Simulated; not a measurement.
Model: alpha-Al2O3(0001), fully hydroxylated, (sqrt3 x sqrt3)R30 cell, 3 oxygen layers, lowest OH layer fixed; cell 8.3 x 8.3 Å at 120°; about 4 Å thick over the host's atoms, 18 atoms held. Calculation: PBE-D3(BJ) (plane waves to 420 eV, PAW). k mesh 1 x 1 x 1. The slab states were run without spin polarisation. A thicker slab, a larger cell or a denser mesh can move such energies by a tenth of an eV or more. All energies are electronic energies at 0 K, without vibrations. Each state was relaxed from one prepared geometry.

End state of this step: H2O attacks the fragment of BDMAS (once exchanged) and HNMe2 forms. Atoms near the product:

```
atom      x (Å)  y (Å)   z (Å)
------  -------  -----  ------
O(0)     -6.397  5.439   6.167
O(1)     -8.884  6.972   6.193
O(4)     -6.320  8.309   6.160
O(5)     -8.723  4.209   6.174
O(6)     -8.763  1.297   6.161
O(7)    -11.206  5.458   6.154
O(8)     -6.465  2.802   6.210
Al(9)    -9.573  5.536   5.291
H(48)    -6.352  5.182   7.098
H(49)    -7.907  6.948   6.227
H(50)   -10.287  2.863   6.236
H(52)    -5.920  8.458   7.027
H(53)    -8.543  4.442   7.131
H(54)    -8.750  0.874   7.033
H(56)    -6.906  2.896   7.065
Si(a0)   -3.824  4.054   7.924
N(a10)   -8.526  4.743   8.878
C(a11)   -8.246  3.508   9.611
H(a12)   -8.475  3.579  10.691
H(a13)   -8.836  2.687   9.184
H(a14)   -7.178  3.258   9.516
C(a15)   -7.845  5.913   9.439
H(a16)   -8.109  6.095  10.496
H(a17)   -6.757  5.770   9.384
H(a18)   -8.118  6.795   8.850
H(a19)   -4.954  4.842   8.515
H(a20)   -2.555  4.626   8.493
O(b0)    -3.974  2.508   8.474
H(b1)    -9.530  4.939   8.910
H(b2)    -3.976  1.861   7.709
```

What energy does it take to move HNMe2 into the gas, one a cell, with the surface relaxed behind it, and what are its closest contacts before it leaves?

0.89 eV. Its closest contacts to the rest of the cell: N(a10)...H(53) 1.77 Å, H(b1)...H(53) 2.09 Å, H(a17)...H(a19) 2.21 Å.

Here BDMAS is SiH2(NMe2)2; HNMe2 is dimethylamine.
